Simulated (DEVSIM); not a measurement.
Device: TiN/SiON/SiO2/n-Si capacitor, at 250 K.

```
layer (left to right)  material  thickness (nm)  Nd (cm⁻³)
---------------------  --------  --------------  ---------
1                          SiON            20.0          -
2                          SiO2           0.700          -
3                            Si             850     4.6e17
```

Metal gate on the left, work function 4.7 eV. Fixed charge at the semiconductor interface 0 cm⁻² (in units of +e); no interface traps.

The device is made up for the run: typed textbook-type constants, with dimensions and the other settings drawn at random. Values at 300 K; Nc and Nv go as T^1.5, mobilities as T to minus their exponent, the gap by Varshni's rule with the affinity fixed.

```
parameter         SiON  SiO2        Si
----------------  ----  ----  --------
gap (eV)             7     9     1.124
affinity (eV)      1.4   0.9      4.05
permittivity       5.5   3.9      11.7
Nc (cm⁻³)            -     -   2.86e19
Nv (cm⁻³)            -     -    3.1e19
Varshni α (eV/K)     -     -  0.000473
Varshni β (K)        -     -       636
```

Simulated with DEVSIM: 1D Poisson equation in equilibrium, Boltzmann statistics, complete ionisation; no quantum confinement or tunnelling. Metal contacts follow the ideal Schottky-Mott rule: no Fermi-level pinning, no interface dipoles.

The substrate doping was swept, all else fixed.

```
substrate doping (cm^-3)  flat-band voltage (V)  minimum of the low-frequency capacitance (μF/cm²)
------------------------  ---------------------  -------------------------------------------------
2.3e16                                     0.50                                             0.0430
4.6e16                                     0.52                                             0.0572
9.2e16                                     0.53                                             0.0720
2.3e17                                     0.55                                             0.0928
4.6e17                                     0.57                                              0.112
9.2e17                                     0.58                                              0.131
```

From the first row to the last the flat-band voltage goes from 0.50 to 0.58. From the first row to the last the minimum of the low-frequency capacitance goes from 0.0430 to 0.131.
